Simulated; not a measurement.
Start from AgCl in the rock salt structure (space group Fm-3m, No. 225).

```
AgCl
1.0
    0.00000     2.80575     2.80575
    2.80575     0.00000     2.80575
    2.80575     2.80575     0.00000
Ag Cl
1 1
Direct
  0.00000   0.00000   0.00000
  0.50000   0.50000   0.50000
```

Cartesian axes are those of the cell as printed.

Level of theory: PBE/PAW, no spin-orbit coupling.

Base values:

```
Quantity               Result
-------------  --------------
Pressure             0.00 GPa
Electron mass  0.27 mₑ (at Γ)
Band gap              0.92 eV
```

Modification: tensile biaxial strain of 1.50 % in the plane normal to [001], as in epitaxy on a mismatched substrate; the out-of-plane cell vector and the atoms relax.

**Question.** How does this affect the pressure, electron mass, band gap and out-of-plane strain?

**Answer.** The pressure (mean of the normal stresses, compression positive) goes from zero to -0.31 GPa; the electron mass goes from 0.27 mₑ (at Γ) to 0.26 mₑ out of plane, 0.28 mₑ in plane (at Γ); the band gap shrinks by 0.087 eV (0.92 eV → 0.84 eV); the out-of-plane strain is -1.97 %.

Masses are band curvatures over ±0.01 Å⁻¹ around the edge. Whether these cells are dynamically stable was not tested.
